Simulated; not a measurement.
Checking a run of the unnamed code on CdI2 (P-3m1, 3 atoms in the cell). The aim is a self-consistent single point with DFT, PBEsol, plane waves, default PAW files made with PBE.

Cell that was meant: a = 4.3459 Å, b = 4.3459 Å, c = 7.3971 Å, α = 90.00°, β = 90.00°, γ = 120.00°.

Part of the input:

Unnamed-code input:
```yaml
  pseudopotentials: { kind: paw }
scf:
  occupations: { method: fixed }
  convergence: { dr2_threshold: 1.0e-01 eV }
output:
  forces: true
  eigenvalues: true
```

Output (repeated stretches shortened):

```
   [... lines left out ...]
PAW frozen core: I, regenerated for the run's functional, and the local potential with it
Initial density: superposition of atomic densities (neutral atoms: chi_scale 0, normalization atom), corrected by the library's trained network
Initial wavefunctions: pseudopotential atomic-orbital guess
Eigensolver: davidson
Functional: x = pbesol(κ = 0.804, μ = 0.12345679012345678), c = pbesol(β = 0.046)
SCF iter   1: F=—  HF=-23050.254072 eV  |F-HF|=—  |Δ(HF+E_count)|=         —  Δρ=2.98e-3  dr2=1.46e-2  ethr=1.85e-3  ⟨swp⟩=5.2  Hψ=3252  notcnv=0  defer=103
all-band conjugate gradients solve this SCF's bands
preconditioner: auto → Resta (q_TF=auto, 2.385 Å⁻¹)
iter 2 did not close the SCF: its close was put off for the readings that it lacked (scf_convergence_deferred on its scf_iter line)
   [... lines left out ...]
iter 5 did not close the SCF: its close was put off for the readings that it lacked (scf_convergence_deferred on its scf_iter line)
SCF iter   5: F=-23050.249777 eV  HF=-23050.249775 eV  |F-HF|=2.08e-6  |Δ(HF+E_count)|=   1.84e-5  Δρ=3.96e-5  dr2=3.24e-6  ethr=4.79e-8  ⟨swp⟩=2.0  Hψ=1208  notcnv=0  defer=112
SCF iter   6: F=-23050.249778 eV  HF=-23050.249778 eV  |F-HF|=2.85e-7  |Δ(HF+E_count)|=   2.47e-6  Δρ=1.06e-5  dr2=2.48e-7  ethr=6.00e-9  ⟨swp⟩=9.6  Hψ=4765  notcnv=0
SCF 1 converged in 6 iterations: F = -23050.249778 eV  dr2 = 2.48e-7
Free energy (F): -23050.249778 eV
Internal energy: -23050.249778 eV  (E = F + TS)
E sigma→0 (E₀):  -23050.249778 eV
Fermi energy:    4.557447 eV
--- Forces (eV/Å), atoms counted from 1 ---
  atom   1  Cd     0.00000000     0.00000000     0.00000000
  atom   2  I      0.00000000     0.00000000    -0.39844529
  atom   3  I     -0.00000000    -0.00000000     0.39844529
--- Stress (GPa, compression-positive) ---
       -2.310743      -0.000000       0.000000
       -0.000000      -2.310743       0.000000
        0.000000       0.000000      -2.105349
  P = ⅓ Tr σ = -2.2423 GPa (-22.423 kbar)
  The stress holds the Pulay correction. Without it, at fixed plane waves, as pw.x and ABINIT print it: P = -2.2642 GPa
```

Question: Is anything amiss in this input, and did it matter?

Answer: The compared values did not move, but the log warns. The input holds a convergence threshold that is too loose, which can do harm: a loop that stops early leaves an energy error of second order in the density error, but errors of first order in forces and stress. The run converged in 6 iterations, and against the sound input the free energy is nearly the same (within 1 meV/atom), the pressure stays at -2.24 GPa, the largest force stays at 0.398 eV/Å and the gap on the mesh stays at 2.259 eV. The full log also holds (shortened here): “iter 2 did not close the SCF: its close was put off for the readings that it lacked (scf_convergence_deferred on its scf_iter line)” and “iter 3 did not close the SCF: its close was put off for the readings that it lacked (scf_convergence_deferred on its scf_iter line)”.

An input that runs soundly differs in these lines (not the only fix; some lines may just follow from the change or write a value another way):
```diff
-  convergence: { dr2_threshold: 1.0e-01 eV }
```

With that input, the run converged in 7 iterations: free energy E − TS (on the zero of these files) -23050.2498 eV; top of the valence band (on the code's own zero) 4.56 eV; gap on the k-point mesh 2.26 eV; pressure -2.24 GPa; largest force (vector length) 0.398 eV/Å (DFT, PBEsol, plane waves, default PAW files made with PBE).

On the sound input: the starting cell comes from a database of computed structures (which also holds hypothetical and non-ambient phases and stackings), without a prior relaxation at this level. Its lattice was rescaled by a random factor within 2.5 % of one. Spin-orbit coupling is off. The unnamed code's pressure includes its estimate of the finite-basis (Pulay) stress.
